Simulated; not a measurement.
We look at the energy change from cell B to cell A (1 Cu replaced by Ti, in a slab cell with 71 atoms a plane). Reaction: cell B + Ti (hcp) → cell A + Cu (fcc). The sign is products less reactants.

Cell A: a layer of BN (P6₃/mmc), 72 atoms, hexagonal cell of 15.03 Å (195.8 Å²), symmetry P3m1 within 0.02 Å, 1.9 Å thick under 15 Å of vacuum, in-plane vectors held at the crystal's; planes from bottom to top: B35N36 | Ti; B missing from the crystal's sites; added, foreign or displaced atoms, above the top plane: TiN3 bound through N to 2 B at 1.44 Å; spin state with PBE: net moment 1.0 μB a cell, k-point mesh 2×2×1.
```xyz
72
Lattice="15.0347 0.0000 0.0000 -7.5174 13.0205 0.0000 0.0000 0.0000 17.0337" Properties=species:S:1:pos:R:3 pbc="T T T"
B     -0.0046     1.4360     7.9389
N      1.2547     0.7238     7.9686
B     -1.2626     3.6112     7.9838
N     -0.0154     2.8725     8.0591
B     -2.5174     5.7882     7.9389
N     -1.2788     5.0606     8.0591
B     -3.7572     7.9579     7.8965
N     -2.5045     7.2349     7.9686
B     -5.0116    10.1270     7.8798
N     -3.7589     9.4038     7.8892
B     -6.2629    12.2979     7.8965
N     -5.0116    11.5735     7.8892
B      2.5058     1.4502     8.0785
N      3.7569     0.7238     7.9686
B      1.2088     3.5755     8.3719
N      2.5058     2.8875     8.3193
B     -0.0578     5.7694     8.3719
N      1.0838     4.9659     8.7228
B     -1.2499     7.9552     8.0785
N     -0.0051     7.2366     8.3193
B     -2.5059    10.1252     7.8965
N     -1.2534     9.4019     7.9686
B     -3.7603    12.2979     7.8965
N     -2.5073    11.5729     7.8575
B      5.0162     1.4360     7.9389
N      6.2652     0.7199     7.8209
B      3.8028     3.5755     8.3719
N      5.0270     2.8725     8.0591
N      3.9278     4.9659     8.7228
B      1.2392     8.0158     8.3719
N      2.5058     7.4289     8.7228
B     -0.0069    10.1364     7.9389
N      1.2424     9.4275     8.0591
B     -1.2549    12.2959     7.8244
N     -0.0027    11.5762     7.8209
B      7.5172     1.4455     7.7893
N      8.7699     0.7232     7.7433
B      6.2742     3.6112     7.9838
N      7.5191     2.8924     7.8257
B      5.0694     5.7694     8.3719
N      6.2904     5.0606     8.0591
B      3.7724     8.0158     8.3719
N      5.0167     7.2366     8.3193
B      2.5058    10.1382     7.9838
N      3.7691     9.4275     8.0591
B      1.2518    12.2976     7.7893
N      2.5058    11.5758     7.8257
B     10.0232     1.4467     7.7371
N     11.2764     0.7232     7.7433
B      8.7713     3.6175     7.7893
N     10.0232     2.8939     7.7433
B      7.5289     5.7882     7.9389
N      8.7737     5.0646     7.8209
B      6.2615     7.9552     8.0785
N      7.5161     7.2349     7.9686
B      5.0185    10.1364     7.9389
N      6.2650     9.4019     7.9686
B      3.7598    12.2976     7.7893
N      5.0142    11.5762     7.8209
B     12.5291     1.4455     7.7893
N     13.7811     0.7199     7.8209
B     11.2751     3.6175     7.7893
N     12.5272     2.8924     7.8257
B     10.0232     5.7892     7.8244
N     11.2726     5.0646     7.8209
B      8.7687     7.9579     7.8965
N     10.0232     7.2353     7.8575
B      7.5175    10.1252     7.8965
N      8.7705     9.4038     7.8892
B      6.2665    12.2959     7.8244
N      7.5188    11.5729     7.8575
Ti     2.5058     5.7869     9.6115
```

Cell B: a layer of BN (P6₃/mmc), 72 atoms, hexagonal cell of 15.03 Å (195.8 Å²), symmetry P3m1 within 0.02 Å, 1.7 Å thick under 15 Å of vacuum, in-plane vectors held at the crystal's; planes from bottom to top: B35N36 | Cu, its two faces unlike (dipole correction applied); B missing from the crystal's sites; added, foreign or displaced atoms, above the top plane: CuN3 bound through N to 2 B at 1.43 Å; spin state with PBE: parallel moments, net moment 2.0 μB a cell, k-point mesh 2×2×1.
```
CELL_PARAMETERS angstrom
     15.03475     0.00000     0.00000
     -7.51737    13.02047     0.00000
      0.00000     0.00000    16.86141
ATOMIC_POSITIONS crystal
  B  0.05475 0.11048 0.47129
  N  0.11108 0.05573 0.47254
  B  0.05450 0.27745 0.47411
  N  0.10909 0.22081 0.47862
  B  0.05475 0.44468 0.47109
  N  0.10910 0.38869 0.47849
  B  0.05553 0.61129 0.46800
  N  0.11108 0.55576 0.47228
  B  0.05538 0.77790 0.46690
  N  0.11093 0.72234 0.46744
  B  0.05553 0.94466 0.46819
  N  0.11093 0.88900 0.46756
  B  0.22227 0.11166 0.47861
  N  0.27752 0.05572 0.47253
  B  0.21823 0.27498 0.49635
  N  0.27743 0.22199 0.49214
  B  0.21823 0.44368 0.49623
  N  0.26027 0.38037 0.51860
  B  0.22227 0.61102 0.47835
  N  0.27743 0.55586 0.49192
  B  0.22199 0.77774 0.46804
  N  0.27751 0.72220 0.47228
  B  0.22199 0.94465 0.46817
  N  0.27749 0.88895 0.46601
  B  0.38860 0.11047 0.47125
  N  0.44422 0.05545 0.46417
  B  0.38962 0.27496 0.49637
  N  0.44459 0.22081 0.47861
  N  0.45297 0.38034 0.51867
  B  0.38961 0.61507 0.49617
  N  0.45295 0.57306 0.51852
  B  0.38860 0.77853 0.47103
  N  0.44459 0.72418 0.47838
  B  0.38854 0.94448 0.46422
  N  0.44422 0.88918 0.46405
  B  0.55532 0.11114 0.46215
  N  0.61091 0.05566 0.45932
  B  0.55582 0.27745 0.47408
  N  0.61102 0.22226 0.46432
  B  0.55831 0.44366 0.49625
  N  0.61246 0.38869 0.47850
  B  0.55830 0.61505 0.49617
  N  0.61128 0.55584 0.49193
  B  0.55582 0.77878 0.47394
  N  0.61245 0.72418 0.47841
  B  0.55532 0.94459 0.46208
  N  0.61102 0.88917 0.46424
  B  0.72205 0.11123 0.45895
  N  0.77762 0.05566 0.45939
  B  0.72213 0.27795 0.46211
  N  0.77762 0.22236 0.45935
  B  0.72279 0.44467 0.47107
  N  0.77782 0.38905 0.46405
  B  0.72160 0.61100 0.47837
  N  0.77754 0.55576 0.47228
  B  0.72279 0.77853 0.47108
  N  0.77754 0.72219 0.47232
  B  0.72214 0.94459 0.46213
  N  0.77783 0.88918 0.46412
  B  0.88869 0.11114 0.46223
  N  0.94410 0.05545 0.46425
  B  0.88869 0.27795 0.46215
  N  0.94411 0.22226 0.46439
  B  0.88880 0.44473 0.46414
  N  0.94410 0.38905 0.46408
  B  0.88862 0.61129 0.46799
  N  0.94432 0.55579 0.46589
  B  0.88862 0.77774 0.46805
  N  0.94427 0.72234 0.46742
  B  0.88880 0.94448 0.46428
  N  0.94433 0.88895 0.46604
  Cu 0.38874 0.44462 0.56180
```

Reference: Cu (fcc, Fm-3m), 1 atom in the cell; spin state with PBE: run without spin, k-point mesh 28×28×28 on the run's own vectors. Conventional cell: a = b = c = 3.562 Å, α = β = γ = 90.00°.

Reference: Ti (hcp, P6₃/mmc), 2 atoms in the cell; spin state with PBE: run without spin, k-point mesh 24×24×14 on the run's own vectors. Conventional cell: a = b = 2.887 Å, c = 4.577 Å, α = β = 90.00°, γ = 120.00°.

Computed with an electronic-structure code (plane waves, PAW), its PAW set soft_1, cutoff 420 eV, 500 eV for r2SCAN. The structures are at rest with PBE+D3(BJ), within the held lattices; other levels are single points on them. Neutral cells; Fermi-Dirac smearing of at most 0.10 eV in the solids, energies taken to zero width. The lattices are those relaxed with PBE+D3(BJ), so at other levels the solids can be strained, which adds to the spread. Larger cells are relaxed from a start prepared with the learned potential CHGNet, on a coarser mesh till forces fall under 0.03 eV/Å, which some starts already meet. A dispersion term (D3(BJ), or D4 for r2SCAN) was computed beside these levels and is taken off wherever the name lacks it. Space groups of crystals are read within 0.01 Å. Static lattices, no vibrational contributions. The structures are the rest points that the relaxations reached, not proven lowest. No Hubbard U is applied. Spin states are those reached from the starting moments, not proven ground states. Values are for these cell sizes. Cell A has symmetry P3m1 within 0.02 Å and got no random move, so less symmetric positions, which may lie lower, weren't tried.

**Question.** Give the value at the level r2SCAN.

**Answer.** -4.12 eV, for cell B + Ti (hcp) → cell A + Cu (fcc).

**Question.** How does the value move with the functional?

**Answer.** 
| Functional | value (eV) | less r2SCAN |
|---|---|---|
| PBE | -3.79 | 0.33 |
| PBE+D3(BJ) | -3.82 | 0.30 |
| r2SCAN+D4 | -4.26 | -0.14 |

The levels shown span 0.47 eV, from r2SCAN+D4 (-4.26) to PBE (-3.79).

The program is a quantum-chemistry and plane-wave code.
